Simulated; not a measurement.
Start of a relaxation of hcp Hf (1 0 0) on rutile SnO2 (1 0 0) (film strained to the substrate, started from cuts of the bulks and a machine-learned relaxation; slabs Sn6O12 and Hf8, which can lie off the formulas), prepared with a machine-learned potential:

```xyz
26
Lattice="3.2384 0.0000 -0.0074 3.2384 4.8274 -0.0341 0.2022 -1.7740 27.2199" Properties=species:S:1:pos:R:3 pbc="T T T"
Sn     3.2838     0.6157     4.3224
Sn     4.9204     3.0106     1.8731
O      3.3846     0.4333    -0.3439
O      4.9046     4.4577     5.1808
O      1.6634     1.6128     3.4256
O      3.2882     4.1588     2.6358
Sn     3.3049     0.6387     9.1745
Sn     4.9091     3.0289     6.7318
O      3.2872     2.0804     5.8136
O      4.9298     4.5750    10.1366
O      1.6807     1.5551     8.2307
O      3.2934     3.9790     7.6654
Sn     3.3403     0.6686    14.0264
Sn     4.9432     3.0565    11.5648
O      3.3184     2.1518    10.6141
O      5.0112     3.4924    16.1834
O      1.7168     1.5055    12.9783
O      3.3299     3.8699    12.6444
Hf     3.4097     2.2759    16.3769
Hf     1.5974    -0.1067    17.9724
Hf     5.9539     2.2834    19.3807
Hf     3.7939    -0.1184    20.8092
Hf     1.6260    -2.5195    22.2561
Hf     2.6971    -0.0951    23.6536
Hf     3.7996    -2.5397    25.0909
Hf     5.2020    -0.1222    26.6926
```

Method: PBE (plane waves to 420 eV, PAW). No spin–orbit coupling; the runs are not spin-polarised. Its k-point mesh 12×7×1, Fermi–Dirac width 0.05 eV.

Held fixed: cell quantities a, b, gamma; free forces relaxed under 0.04 eV/Å.

Problem. What does it relax into, and how much energy is released?

Solution. The energy falls by 1.839 eV, and the end has space group P1.

```xyz
26
Lattice="3.2318 -0.0018 -0.2078 3.2306 4.8253 -0.2685 -1.4812 -1.9658 27.3123" Properties=species:S:1:pos:R:3 pbc="T T T"
Sn     2.6055     0.6854     4.0533
Sn     4.0628     3.0413     1.4382
O      3.9515     0.0652    -0.3136
O      4.2742     4.5037     4.7454
O      0.9320     1.6846     3.2581
O      2.4951     4.2069     2.2798
Sn     2.9141     0.7374     8.8904
Sn     4.3751     3.1140     6.3379
O      2.7019     2.1294     5.5552
O      4.5901     4.6340     9.6928
O      1.2410     1.6941     8.0893
O      2.8168     4.0980     7.3351
Sn     3.2296     0.7635    13.7701
Sn     4.6839     3.1760    11.1725
O      3.0124     2.2040    10.4125
O      3.3758     3.2252    15.9121
O      1.5584     1.8444    13.0156
O      3.1321     4.1451    12.2621
Hf     1.7758     2.0384    16.2774
Hf     0.2660    -0.5854    18.0986
Hf     5.1911     1.8355    18.9912
Hf     2.0786    -0.5340    20.9873
Hf     0.5312    -2.9443    22.2015
Hf     0.6537    -0.4917    23.9272
Hf     2.3473    -2.9108    25.0747
Hf     4.0718    -0.6899    26.6581
```
